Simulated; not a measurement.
Consider a (001) superlattice of 6 double layers of Ge and 6 of AlAs (both in the zinc blende type), in-plane lattice that of Ge; at each interface one plane holds the two cations half and half, in a 2x1 pattern; the cell holds Al12Ge24As12.

These are PBE (plane waves to 420 eV, PAW) values and carry that method's errors. Scalar-relativistic, without spin–orbit coupling; PBE gaps are too small against experiment. Its k-point mesh 4×8×1, Fermi–Dirac width 0.01 eV.

**Question.** Predict its period and gap.

**Answer.** 
| Item | Value |
|---|---|
| period | 34.38 Å |
| in-plane lattice vector | 8.155 Å |
| strain of bulk AlAs held on this lattice, in plane and along the normal | +0.66 %, then -0.64 % |
| PBE gap of the superlattice over the mesh and listed points off it | under 0.05 eV, a closing that PBE's small gaps can cause |
| slope of the mean potential energy in Ge | -0.3 MV/cm × e |
| slope of the mean potential energy in AlAs | +0.5 MV/cm × e |
